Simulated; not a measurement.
Surface: beta-cristobalite SiO2(100) with geminal silanols, 2x2 cell, lowest Si atoms H-capped and held; cell 10.3 x 10.3 Å; in-plane lattice constant set by hand; about 5 Å thick over the host's atoms, 20 atoms held. Computed with PBE-D3(BJ) (plane waves to 420 eV, PAW). Sampling: 1x1x1 k points. The slab states were run without spin polarisation. Results hold for this slab, coverage and mesh. All energies are electronic energies at 0 K, without vibrations. Each state was relaxed from one prepared geometry.

End state of this step: H2O attacks the fragment of TMB (once exchanged) and alkane forms. Atoms near the product:

```
atom     x (Å)   y (Å)  z (Å)
------  ------  ------  -----
Si(1)    0.594   5.346  5.665
Si(7)    5.203   8.191  3.940
O(15)    0.601   6.702  4.763
O(17)    4.824   9.597  4.662
O(19)    5.504   7.047  5.075
O(26)    3.907   7.650  3.131
O(36)    1.527  10.330  6.623
H(37)    1.513   9.534  7.179
O(40)    2.110   4.835  5.970
H(41)    2.817   4.837  5.306
O(42)   -0.145   5.739  7.058
H(43)   -0.643   5.104  7.601
O(44)    4.144  10.978  6.869
H(45)    3.188  10.825  6.680
H(47)    6.607   9.537  7.084
O(50)    6.206   5.183  6.888
B(a0)    7.098   5.662  7.828
C(a5)    2.950   7.623  7.879
H(a6)    3.268   8.519  8.426
H(a7)    3.218   7.719  6.821
H(a8)    1.868   7.466  7.978
C(a9)    7.293   7.197  8.102
H(a10)   7.922   7.405  8.974
H(a11)   7.777   7.652  7.222
H(a12)   6.312   7.679  8.240
O(b0)    7.848   4.737  8.526
H(b1)    3.453   6.742  8.292
H(b2)    7.606   3.828  8.275
```

**Question.** What energy does it take to move CH4 into the gas, one a cell, with the surface relaxed behind it, and what are its closest contacts before it leaves?

**Answer.** 0.24 eV. Its closest contacts to the rest of the cell: H(a8)...H(37) 2.25 Å, H(a6)...H(37) 2.38 Å, C(a5)...H(37) 2.49 Å.

Here TMB is trimethylboron. The cristobalite slab is an idealised model of a hydroxylated silica surface, not a relaxed bulk phase.
